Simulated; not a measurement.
## CrN under a change: isotropic strain −4.87 %

Take CrN (space group Pmmn, No. 59; a = 2.965 Å, b = 4.013 Å, c = 2.811 Å; antiferromagnetic (moments cancel)) as the base. The calculations use the 8-atom magnetic cell, doubled along c.

The change: the cell is scaled by 0.9513 in all directions, atoms relaxed at fixed cell.

All numbers come from PBEsol/PAW, no spin-orbit coupling. Settings: 15×11×8 k-points, 0.05 eV Fermi–Dirac smearing.

- Volume per atom = 7.20 Å³ (base 8.36 Å³)
- Space group = Pmmn (No. 59) (base Pmmn (No. 59))
- Shortest interatomic distance = 1.927 Å (base 2.019 Å)
- Energy relative to the base (free energy F) = +183 meV/atom
- Pressure (mean of the normal stresses, compression positive) = 57.2 GPa (base 0.0 GPa)
- Band gap = zero (base zero)
- Magnetic state = antiferromagnetic (moments cancel) (base antiferromagnetic (moments cancel))
- Largest site moment = 1.4 μB (base 1.9 μB)
- Largest internal atomic displacement = 0.040 Å

Final structure:

```yaml
crystal:
  lattice:
    - [2.82088, 0.00000, 0.00000]
    - [0.00000, 3.81804, 0.00000]
    - [0.00000, 0.00000, 5.34876]
  atoms:
    - { symbol: Cr, position: [0.50000, 0.50000, 0.84338] }
    - { symbol: Cr, position: [0.00000, 0.00000, 0.15662] }
    - { symbol: Cr, position: [0.50000, 0.50000, 0.34338] }
    - { symbol: Cr, position: [0.00000, 0.00000, 0.65662] }
    - { symbol: N, position: [0.00000, 0.50000, 0.09790] }
    - { symbol: N, position: [0.50000, 0.00000, 0.90210] }
    - { symbol: N, position: [0.50000, 0.00000, 0.40210] }
    - { symbol: N, position: [0.00000, 0.50000, 0.59790] }
```

Site moments (μB): Cr 1.4, Cr 1.4, Cr -1.4, Cr -1.4, N 0.0, N 0.0, N 0.0, N 0.0.

Cost of the whole job for the changed cell (relaxation, final SCF and bands): roughly 11 core-minutes.

The magnetic state is the one reached from the starting moments; the real material's order can differ, and small cells can't hold many antiferromagnetic ones. The k-mesh was thinned below the usual density for a cell of low symmetry. Stability against distortions was not tested. The base was started ferromagnetic and ended antiferromagnetic, and the strained cell was started from that order; another magnetic solution may exist.
